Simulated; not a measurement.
```
CELL_PARAMETERS angstrom
      7.82445     0.00027    -0.00795
      0.00027     7.82429    -0.08735
     -2.00638    -2.29804    27.62922
ATOMIC_POSITIONS crystal
  Ge 0.53121 0.57917 0.15564
  Ge 0.02375 0.07354 0.16117
  Si 0.52773 0.07661 0.16050
  Si 0.04189 0.58232 0.16396
  Si 0.48469 0.29486 0.02787
  Si 0.98267 0.87294 0.99595
  Si 0.64248 0.68961 0.98806
  Si 0.00636 0.21036 0.00066
  Ge 0.78340 0.31843 0.05968
  Ge 0.25940 0.78800 0.04999
  Si 0.23221 0.27253 0.06705
  Si 0.78899 0.81069 0.06056
  Si 0.75933 0.07374 0.10932
  Si 0.25403 0.55994 0.10719
  Si 0.26478 0.03748 0.11225
  Si 0.79355 0.58208 0.11185
  Ge 0.58018 0.64714 0.35865
  Ge 0.08293 0.13400 0.35939
  Si 0.58304 0.15599 0.36142
  Si 0.08703 0.64119 0.36329
  Si 0.54188 0.34523 0.20869
  Si 0.03878 0.84462 0.21299
  Si 0.54835 0.84322 0.20945
  Si 0.04975 0.34509 0.21058
  Ge 0.80892 0.36292 0.25987
  Ge 0.30891 0.86310 0.26023
  Si 0.30931 0.36169 0.26016
  Si 0.80334 0.85895 0.26179
  Si 0.81392 0.12665 0.31015
  Si 0.31358 0.62597 0.31002
  Si 0.32666 0.13096 0.31044
  Si 0.82683 0.62982 0.31182
  Si 0.58025 0.42333 0.41164
  Si 0.09998 0.90711 0.41467
  Si 0.61619 0.91595 0.40715
  Si 0.09138 0.39867 0.41004
  Ge 0.84832 0.41820 0.45950
  Ge 0.38797 0.97524 0.45893
  Si 0.34363 0.42866 0.46241
  Si 0.85913 0.92381 0.46381
  Si 0.80974 0.19253 0.51313
  Si 0.20793 0.61609 0.52276
  Si 0.48070 0.23539 0.51636
  Si 0.89413 0.68118 0.51368
  Mo 0.03538 0.55119 0.59442
  Mo 0.70875 0.65809 0.59070
  Mo 0.01819 0.22744 0.59415
  Mo 0.68898 0.32915 0.59287
  Mo 0.03998 0.88537 0.59205
  Mo 0.36303 0.43949 0.59228
  Mo 0.69430 0.99575 0.59444
  Mo 0.35740 0.10969 0.59173
  Mo 0.37417 0.77282 0.59404
  Mo 0.88361 0.80233 0.67466
  Mo 0.55521 0.91609 0.67527
  Mo 0.88363 0.47002 0.67516
  Mo 0.54953 0.58209 0.67385
  Mo 0.89092 0.13506 0.67499
  Mo 0.21619 0.68880 0.67559
  Mo 0.55618 0.24828 0.67540
  Mo 0.22470 0.35596 0.67425
  Mo 0.21999 0.02287 0.67445
  Mo 0.74086 0.05309 0.75782
  Mo 0.40856 0.16228 0.75763
  Mo 0.74125 0.71897 0.75737
  Mo 0.40638 0.83079 0.75711
  Mo 0.74155 0.38496 0.75601
  Mo 0.07469 0.94010 0.75709
  Mo 0.40850 0.49544 0.75742
  Mo 0.07308 0.60751 0.75649
  Mo 0.07421 0.27359 0.75712
  Mo 0.59811 0.30213 0.84167
  Mo 0.26038 0.41234 0.83768
  Mo 0.59413 0.96965 0.84033
  Mo 0.26328 0.08161 0.84081
  Mo 0.59858 0.63593 0.83666
  Mo 0.92496 0.19013 0.83850
  Mo 0.26070 0.74426 0.83907
  Mo 0.93336 0.85947 0.83901
  Mo 0.93049 0.52272 0.84081
  Mo 0.45301 0.55688 0.91800
  Mo 0.11689 0.66851 0.92241
  Mo 0.44472 0.22461 0.92157
  Mo 0.10622 0.32842 0.92217
  Mo 0.45077 0.88087 0.92055
  Mo 0.78525 0.44021 0.92430
  Mo 0.11374 0.99571 0.92062
  Mo 0.77604 0.10582 0.92460
  Mo 0.79148 0.76995 0.91748
  S  0.54647 0.81280 0.52817
  S  0.13190 0.05559 0.53001
  S  0.57518 0.06120 0.98721
  S  0.30902 0.46541 0.98175
```

The first 44 atoms are the substrate (Si6Ge2), the rest the film (Mo).

The numbers are results of PBE (plane waves to 420 eV, PAW), not measurements. No spin–orbit coupling; the runs are not spin-polarised; PBE gaps are too small against experiment. Its k-point mesh 4×4×1, Fermi–Dirac width 0.05 eV.

### Question
Describe the bonding at the interfaces and give the barriers.

### Answer
A periodic stack without vacuum, bcc Mo (1 1 0) on Si0.75Ge0.25, ordered (0 0 1), half a monolayer of S at both interfaces (film strained to the substrate, started from cuts of the bulks and a machine-learned relaxation; slabs Ge10Si34 and Mo45S4, which can lie off the formulas): substrate slab Ge10Si34, film Mo45S4, surface cells [[-1, 1], [-1, -1]] and [[-4, -1], [-3, -3]], film strained by -4.7 and +1.1 %, outermost planes Si/Si and Mo/Mo as cut, which need not be the usual terminations and can put a slab off its formula.
- interface area: 61.2 Å²
- period: 27.60 Å
- heights between the nearest atoms of the two slabs at the two interfaces: 0.15 and 0.02 Å
- Mo–Si contacts across the interfaces within 1.22 times the sum of covalent radii: 25, mean 2.73 Å
- S–Si contacts across the interfaces within 1.22 times the sum of covalent radii: 2, mean 2.26 Å
- Ge–S contacts across the interfaces within 1.22 times the sum of covalent radii: 1, mean 2.64 Å
- hole barrier (PBE): 0.16 eV
- electron barrier (PBE): 0.22 eV
